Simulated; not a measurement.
Gap of cubic perovskite CsGeBr3, (001) cell, strained to CsCaBr3 (CsGeBr3 held in this type, which need not be the stable form; untilted and non-polar, as the cell's symmetry holds it, where a distortion can lie lower; held in plane at the lattice of CsCaBr3), on one geometry relaxed at PBE.

Methods: r2SCAN (plane waves to 500 eV, PAW); HSE06 (plane waves to 420 eV, PAW). Geometries and values that name no level are of the first. Scalar-relativistic, without spin–orbit coupling. Its k-point mesh 6×6×6, Fermi–Dirac width 0.01 eV. HSE06 ran on meshes of its own (4×4×4); its edges and gaps are taken over the mesh and over extra points off it, mostly where PBE has its edges.

| level | gap (eV) |
|---|---|
| r2SCAN | ? |
| HSE06 | 1.36 |

Problem. Complete the blanks.

Solution. 
- r2SCAN, gap (eV): 0.98
